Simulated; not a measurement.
**Carrier properties of AlN (R3m)**

```xyz
2
Lattice="0.0557 2.2345 2.2345 2.2345 0.0557 2.2345 2.2345 2.2345 0.0557" Properties=species:S:1:pos:R:3 pbc="T T T"
Al     0.0066     0.0066     0.0066
N      1.1246     1.1246     1.1246
```

Level of theory: PBE with spin-orbit coupling, rigid bands (plane waves, PAW). Condition of this run: uniaxial stress along [111] of -13.5 GPa (compression positive) (the target of the relaxation). Cell: cell and atoms relaxed with PBEsol, then loaded as said.

```yaml
band_gap: 3.17 eV
electron conductivity mass (300 K, dilute): 0.38 mₑ
hole conductivity mass (300 K, dilute): 1.31 mₑ
effective density of states N_c (300 K): 1.9e19 cm⁻³
effective density of states N_v (300 K): 2.3e20 cm⁻³
density_of_states_mass_electrons: 0.82 mₑ
density_of_states_mass_holes: 4.3 mₑ
Seebeck coefficient, n-type 1e19 cm⁻³, 300 K: -271 μV/K
best n-type power factor at 300 K for τ = 10 fs (along a Cartesian axis; densities from 1e16 to 1e21 cm⁻³ tried, whether or not they can be reached): 7.8 μW/(cm·K²) at 1e20 cm⁻³
Seebeck coefficient, p-type 1e19 cm⁻³, 300 K: 490 μV/K
```

Rigid bands; masses and Seebeck coefficients take one relaxation time τ for all states and one kind of carrier; polarons and phonon drag are left out. Geometry: cell and atoms relaxed with PBEsol.

This cell is zinc-blende AlN stretched along [111]; the load lowers its symmetry to R3m. Zinc blende is a metastable form of AlN: the one stable at room temperature and pressure is wurtzite (space group No. 186).
